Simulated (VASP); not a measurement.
# TlBr: transverse stress against strain

TlBr (CsCl type, Pm-3m, 29.899 Å³/atom and stress up to 0.07 GPa in the relaxed cell, cube axes along x, y and z) under an equal strain ε along x and y, with z held. PBEsol in VASP (plane waves, PAW), 480 eV, 8×8×8 Γ-centred mesh, Gaussian smearing 0.05 eV; ions are relaxed, or left where forces stay under 0.02 eV/Å, within the symmetry of each cell. Against the start cell, which lies near the measured one, the relaxed cell differs by -5.9 % in volume; the values below rest on it. Stress is positive for a compressed cell.

Here s stands for strain and y for stress zz.

```
strain (%)  stress zz (GPa)
----------  ---------------
-3.00                     ?
-1.50                  0.71
-1.00                  0.48
-0.50                  0.27
0.00                   0.07
0.50                  -0.12
1.00                  -0.29
1.50                  -0.45
```

Question: Using a straight line, estimate the missing y at s = -3.00 from the other rows, showing the fit.

Answer: Means: s 0, y 0.096. About the means, the sum of products is -2.7050 and the sum of squares of s is 7.0000; the slope is their ratio. Least squares gives y = 0.096 - 0.3864·s. Residuals (row less fit): 0.034, -0.002, -0.019, -0.026, -0.023, 0.000, 0.034; standard error 0.028 (degrees of freedom: 5). The slope gives the elastic constant 2C12 = 39 ± 1 GPa (± standard error of the fit, which holds the terms cut off). At the withheld row, y = 0.096 - 0.3864 × (-3.0) = 1.255 GPa. The calculation gives 1.51 GPa, 0.255 GPa above the prediction (13.0 % of the range of y in the table). The row lies outside the fitted rows, so this is an extrapolation. From the scatter of the fitted rows alone, a prediction at this place has a standard error of 0.043 GPa, so the miss is 5.9 times that.

A polynomial of degree 2 through the 12 other runs of the series gives 1.50 there, so most of the miss is curvature that the fit leaves out. The primitive cell can neither tilt nor turn polar against its symmetry, as such crystals can under strain. Spin-orbit coupling is left out, which can shift these values for the heavy elements here. Rows are the converged runs of the series near zero and its far end, less any whose ions stayed unrelaxed beside relaxed ones; series whose fitted rows scatter by over a few per cent of the range, as at a crossing or softening among them, aren't shown in this form. Most that stay on the fit to the last digits aren't either.
